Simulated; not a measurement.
Given:

```yaml
crystal:
  lattice:
    - [5.00346, 0.00000, 0.00000]
    - [2.50173, 4.33312, 0.00000]
    - [2.50173, -1.44437, 4.01663]
  atoms:
    - { symbol: Rb, position: [0.00000, 0.00000, 0.00000] }
    - { symbol: Br, position: [0.00000, 0.50000, 0.50000] }
```

No spin polarisation.

The values are results of PBE, scalar-relativistic without spin-orbit coupling, not measurements. Γ-centred 8×8×8 mesh, Fermi–Dirac width 0.05 eV.

Task: Predict the pressure, band gap and space group.

Result: 
* **Pressure (mean of the normal stresses, compression positive)**: -0.09 GPa
* **Band gap**: 4.15 eV
* **Space group**: R-3m (No. 166)

The cells carry an imposed strain or load. Stability against distortions was not tested. The cell was made from RbBr in the rock salt structure (space group Fm-3m, No. 225) by this change: biaxial strain +0.83 %, plane normal [111], relaxed out of plane.
